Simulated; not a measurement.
Given:

```
BeSe
1.0
    3.58207     0.00000     0.00000
    0.00000     5.06581     0.00000
    1.79103     2.53291     1.84203
Se Be
1 1
Direct
  0.50000   0.25163   0.00000
  0.00000   0.99837   0.00000
```

No spin polarisation.

Level of theory: DFT with r2SCAN, PAW potentials and a 500 eV plane-wave cutoff, no SOC. k-mesh 11×11×11 (Γ-centred); smearing 0.05 eV (Fermi–Dirac).

Predict the valence-band top at Γ, space group and gap character.

The valence-band top at Γ (three highest levels, from the VBM) is 0.00, -0.04, -0.22 eV. The space group is Imm2 (No. 44) and the gap character is indirect, Γ → X.

The cells carry an imposed strain or load. Whether these cells are dynamically stable was not tested. The cell was made from BeSe in the zinc blende structure (space group F-43m, No. 216) by this change: biaxial strain −1.86 %, plane normal [110], relaxed out of plane.
